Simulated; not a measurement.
Consider this model of amorphous Si16Al2O37 on silicon (001). The frame is taken from a snapshot of dynamics held at 1300 K (mean kinetic temperature of the stretch 1282 K), run with the CHGNet potential and a short-range wall. O atoms were pushed apart under 1.9 Å during the dynamics, to hinder bonds among them. The film was packed at a set density and make-up, and crystal atoms are held in the hot stages. The stretch lasted under a few ps.

```
CELL_PARAMETERS angstrom
      7.73575     0.00000     0.00000
      0.00000     7.73575     0.00000
      0.00000     0.00000    25.26723
ATOMIC_POSITIONS crystal
  Si 0.22700 0.91418 0.02267
  Si 0.25808 0.60147 0.00714
  Si 0.78818 0.12241 0.00858
  Si 0.74462 0.52139 0.00881
  Si 0.98163 0.98448 0.06900
  Si 0.01096 0.51551 0.06025
  Si 0.43899 0.04714 0.06487
  Si 0.49123 0.51318 0.06460
  Si 0.00000 0.25000 0.12012
  Si 0.00000 0.75000 0.12012
  Si 0.50000 0.25000 0.12012
  Si 0.50000 0.75000 0.12012
  Si 0.25000 0.25000 0.17424
  Si 0.25000 0.75000 0.17424
  Si 0.75000 0.25000 0.17424
  Si 0.75000 0.75000 0.17424
  Si 0.25000 0.00000 0.22836
  Si 0.25000 0.50000 0.22836
  Si 0.75000 0.00000 0.22836
  Si 0.75000 0.50000 0.22836
  Si 0.00000 0.00000 0.28248
  Si 0.00000 0.50000 0.28248
  Si 0.50000 0.00000 0.28248
  Si 0.50000 0.50000 0.28248
  Si 0.01965 0.23990 0.33935
  Si 0.01283 0.78147 0.33650
  Si 0.53544 0.24655 0.33031
  Si 0.49353 0.72844 0.34000
  Si 0.31886 0.26172 0.37993
  Si 0.25004 0.76267 0.39925
  Si 0.76961 0.18581 0.38693
  Si 0.74929 0.81557 0.38876
  Si 0.22503 0.62831 0.60713
  Si 0.45063 0.03306 0.46378
  Si 0.20182 0.04560 0.90351
  Si 0.51472 0.31257 0.71878
  Si 0.66688 0.51334 0.81486
  Si 0.71157 0.41734 0.45061
  Si 0.83105 0.84030 0.92665
  Si 0.97198 0.52413 0.80370
  Si 0.50732 0.83125 0.84634
  Si 0.88369 0.24440 0.54451
  Si 0.47611 0.90615 0.71675
  Si 0.88370 0.81527 0.58314
  Si 0.58733 0.09802 0.57927
  Si 0.62715 0.59815 0.64911
  Si 0.02835 0.59769 0.50129
  Si 0.12198 0.37238 0.69220
  Al 0.22670 0.02571 0.63311
  Al 0.19795 0.65388 0.89282
  O  0.87321 0.04124 0.95528
  O  0.68661 0.29799 0.57565
  O  0.02315 0.81319 0.90143
  O  0.32595 0.35217 0.71243
  O  0.57709 0.10352 0.71740
  O  0.74650 0.62400 0.42858
  O  0.87553 0.41915 0.50660
  O  0.49426 0.61529 0.85060
  O  0.95863 0.78691 0.52366
  O  0.14267 0.57614 0.83051
  O  0.14109 0.56801 0.66478
  O  0.60844 0.76183 0.68427
  O  0.56676 0.36477 0.78122
  O  0.03240 0.40463 0.74933
  O  0.21564 0.00397 0.96486
  O  0.56416 0.12147 0.01188
  O  0.83722 0.42754 0.84387
  O  0.65271 0.43346 0.68402
  O  0.76904 0.97211 0.59098
  O  0.11701 0.85803 0.60715
  O  0.35642 0.20315 0.44672
  O  0.42423 0.08678 0.61431
  O  0.29502 0.54530 0.94216
  O  0.48431 0.89044 0.78344
  O  0.12151 0.60297 0.44228
  O  0.25978 0.88704 0.45027
  O  0.31580 0.88340 0.87225
  O  0.66719 0.87770 0.88614
  O  0.42712 0.63123 0.61838
  O  0.78709 0.33025 0.99021
  O  0.79685 0.67903 0.96587
  O  0.30088 0.93814 0.69007
  O  0.14576 0.52124 0.55424
  O  0.81299 0.66686 0.78621
  O  0.79764 0.64221 0.61339
  O  0.61604 0.93961 0.42997
  O  0.50919 0.04575 0.52441
```

Method: PBE, scalar-relativistic without spin-orbit coupling (plane waves to 420 eV, PAW). Sampling: a 2×2×1 Γ-centred mesh; Fermi-Dirac width 0.1 eV; no spin polarisation.

Problem. What static pressure (without the ions' kinetic part) does the frame have on this sampling and cutoff?

Solution. 0.08 GPa

Problem. Which atoms bear the largest forces, and how large is the r.m.s. force component?

Solution. Si36 (6.70 eV/Å along [0.80, -0.46, 0.40]), O62 (5.35 eV/Å along [-0.25, 0.72, 0.65]), Si43 (5.31 eV/Å along [0.86, 0.31, 0.41]), O70 (5.07 eV/Å along [-0.49, -0.79, -0.36]), Si34 (4.79 eV/Å along [-0.05, -0.95, -0.32]), O69 (4.59 eV/Å along [-0.73, 0.68, 0.11]), Si44 (4.53 eV/Å along [0.66, -0.71, 0.23]), O57 (4.32 eV/Å along [0.30, 0.82, -0.50]). The r.m.s. component is 1.47 eV/Å.
